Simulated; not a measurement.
Start of a relaxation of GaP/ZnS (001) superlattice on GaP, mixed-anion interfaces in a 2x1 pattern:

```xyz
48
Lattice="7.7878 0.0000 0.0000 0.0000 3.8939 0.0000 0.0000 0.0000 32.7238" Properties=species:S:1:pos:R:3 pbc="T T T"
S      1.9469     0.0000    32.7238
P      5.8408     0.0000     0.0000
Ga     1.9469     1.9469     1.3762
Ga     5.8408     1.9469     1.3762
P      0.0000     1.9469     2.7525
P      3.8939     1.9469     2.7525
Ga     0.0000     0.0000     4.1287
Ga     3.8939     0.0000     4.1287
P      1.9469     0.0000     5.5049
P      5.8408     0.0000     5.5049
Ga     1.9469     1.9469     6.8811
Ga     5.8408     1.9469     6.8811
P      0.0000     1.9469     8.2574
P      3.8939     1.9469     8.2574
Ga     0.0000     0.0000     9.6336
Ga     3.8939     0.0000     9.6336
P      1.9469     0.0000    11.0098
P      5.8408     0.0000    11.0098
Ga     1.9469     1.9469    12.3860
Ga     5.8408     1.9469    12.3860
P      0.0000     1.9469    13.7623
P      3.8939     1.9469    13.7623
Ga     0.0000     0.0000    15.1385
Ga     3.8939     0.0000    15.1385
S      1.9469     0.0000    16.5147
P      5.8408     0.0000    16.5147
Zn     1.9469     1.9469    17.8655
Zn     5.8408     1.9469    17.8655
S      0.0000     1.9469    19.2162
S      3.8939     1.9469    19.2162
Zn     0.0000     0.0000    20.5670
Zn     3.8939     0.0000    20.5670
S      1.9469     0.0000    21.9177
S      5.8408     0.0000    21.9177
Zn     1.9469     1.9469    23.2685
Zn     5.8408     1.9469    23.2685
S      0.0000     1.9469    24.6192
S      3.8939     1.9469    24.6192
Zn     0.0000     0.0000    25.9700
Zn     3.8939     0.0000    25.9700
S      1.9469     0.0000    27.3207
S      5.8408     0.0000    27.3207
Zn     1.9469     1.9469    28.6715
Zn     5.8408     1.9469    28.6715
S      0.0000     1.9469    30.0222
S      3.8939     1.9469    30.0222
Zn     0.0000     0.0000    31.3730
Zn     3.8939     0.0000    31.3730
```

The numbers are results of PBE (plane waves to 420 eV, PAW), not measurements. Spin–orbit coupling is left out. Its k-point mesh 3×6×1, Fermi–Dirac width 0.01 eV.

Held fixed: cell quantities a, b, angles; free forces relaxed under 0.025 eV/Å.

Question: What does it relax into, and how much energy is released?

Answer: The energy falls by 0.247 eV, and the end has space group Pmm2, which the start had and the run cannot lower.

```xyz
48
Lattice="7.7878 0.0000 0.0000 0.0000 3.8939 0.0000 0.0000 0.0000 32.6705" Properties=species:S:1:pos:R:3 pbc="T T T"
S      1.9469     0.0000    32.6859
P      5.8408     0.0000     0.0053
Ga     1.9469     1.9469     1.4431
Ga     5.8408     1.9469     1.3077
P     -0.0219     1.9469     2.7443
P      3.9158     1.9469     2.7443
Ga     0.0174     0.0000     4.1191
Ga     3.8765     0.0000     4.1191
P      1.9469     0.0000     5.5118
P      5.8408     0.0000     5.4772
Ga     1.9469     1.9469     6.8839
Ga     5.8408     1.9469     6.8561
P     -0.0089     1.9469     8.2450
P      3.9028     1.9469     8.2450
Ga    -0.0088     0.0000     9.6207
Ga     3.9027     0.0000     9.6207
P      1.9469     0.0000    10.9803
P      5.8408     0.0000    11.0107
Ga     1.9469     1.9469    12.3503
Ga     5.8408     1.9469    12.3921
P      0.0250     1.9469    13.7460
P      3.8689     1.9469    13.7460
Ga    -0.0900     0.0000    15.1134
Ga     3.9839     0.0000    15.1134
S      1.9469     0.0000    16.4550
P      5.8408     0.0000    16.5407
Zn     1.9469     1.9469    17.8952
Zn     5.8408     1.9469    17.8132
S      0.0106     1.9469    19.2049
S      3.8833     1.9469    19.2049
Zn     0.0159     0.0000    20.5497
Zn     3.8780     0.0000    20.5497
S      1.9469     0.0000    21.9093
S      5.8408     0.0000    21.8734
Zn     1.9469     1.9469    23.2498
Zn     5.8408     1.9469    23.2196
S     -0.0101     1.9469    24.5763
S      3.9040     1.9469    24.5763
Zn    -0.0122     0.0000    25.9195
Zn     3.9060     0.0000    25.9195
S      1.9469     0.0000    27.2402
S      5.8408     0.0000    27.2821
Zn     1.9469     1.9469    28.5755
Zn     5.8408     1.9469    28.6316
S      0.0316     1.9469    29.9484
S      3.8623     1.9469    29.9484
Zn    -0.0779     0.0000    31.2954
Zn     3.9717     0.0000    31.2954
```
